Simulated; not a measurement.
A computed series for Mg2Sn: pressure series

Take Mg$_{2}$Sn in the cubic Laves (MgCu2 type) structure (space group Fd-3m, No. 227; a = 8.2382 Å) as the base. This structure is hypothetical for Mg$_{2}$Sn, which crystallises in the antifluorite structure (Fm-3m), so the volumes and the bulk modulus here are not those of the real compound.

Cell and atoms are relaxed at each pressure.

All numbers come from PBEsol/PAW, no SOC.

```tsv
pressure (GPa)	volume per atom (Å³/atom)
-2	24.586
0	23.296
0.3	?
0.7	22.924
1.5	22.525
3	21.869
5	21.115
7.5	20.329
10	19.665
```

Question: Fit the third-order Birch–Murnaghan form P(V) = (3B₀/2)[(V₀/V)^(7/3) − (V₀/V)^(5/3)]·[1 + (3/4)(B₀′ − 4)((V₀/V)^(2/3) − 1)] (squares taken in P) to the rows shown and predict the withheld row.

Answer: Least squares on the printed values gives V₀ = 23.298 Å³/atom, B₀ = 41.5 GPa, B₀′ = 4.1; this predicts 23.133 Å³/atom, and the run gives 23.140 Å³/atom, 0.007 higher.

Load acts through the strain it causes; cell and atoms are relaxed under it. Whether these cells are dynamically stable was not tested. No other phases were tried under pressure.
